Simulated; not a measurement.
## How the smallest direct gap on the k points sampled of TiO₂ (P2₁/c, No. 14, 12 atoms in the cell; start mp-430; high-pressure phase) moves with the method

No measured value is used here.

```tsv
level (code)	value (eV)	cell (Å³/atom)
LDA	2.27	9.26
PBEsol	2.32	9.54
r²SCAN	2.79	9.68
r²SCAN+rVV10	2.73	9.59
dielectric-dependent PBEsol hybrid	3.49	9.54
HSE06	3.89	9.54
PBE0	4.65	9.54
```

At these levels the smallest gap is indirect and lower: LDA 2.19, PBEsol 2.25, r²SCAN 2.70, r²SCAN+rVV10 2.66, dielectric-dependent PBEsol hybrid 3.39, HSE06 3.80, PBE0 4.55 eV. Computed values are for a static lattice.  Values are at the level's own relaxed cell; dielectric-dependent PBEsol hybrid at the PBEsol cell; HSE06 at the PBEsol cell; PBE0 at the PBEsol cell. Cutoffs and k meshes differ between the levels. The program's density-functional and Hartree–Fock values are scalar-relativistic unless marked +SOC, with PAW data made under PBE.

A start named mp-… is a Materials Project structure, which need not be a measured phase.

The program is a code for electronic structure.
